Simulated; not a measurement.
Take PbS (space group Cmcm, No. 63; a = 4.129 Å, b = 11.736 Å, c = 4.260 Å; a cell from a computed database, its experimental status unchecked) as the base. Axes: x, y, z lie along a, b, c of the conventional cell.

All numbers come from r2SCAN+rVV10, PAW, 500 eV (without spin-orbit coupling), earlier PAW set.

Base values:

- Gap character = indirect, k = (0.444, -0.444, 3/8) in the run's primitive reciprocal basis → near Y

It is then changed as follows: compressive biaxial strain of 0.77 % in the plane normal to [001], as in epitaxy on a mismatched substrate; the out-of-plane cell vector and the atoms relax.

Question: What does the calculation give for the in-plane stress after the change?

Answer: The mean in-plane stress (compression positive) is +0.4 GPa.

Question: Predict the new gap character.

Answer: It does not change: the gap stays indirect, with the valence-band maximum at the same k-point (up to symmetry) and the conduction-band minimum still near Y.

Question: What happens to the out-of-plane strain?

Answer: The out-of-plane strain comes out as +0.59 %.

With Pb present, leaving out spin-orbit coupling can change the band edges. Stability against distortions was not tested. This is not the structure that PbS has at room temperature and ambient pressure.
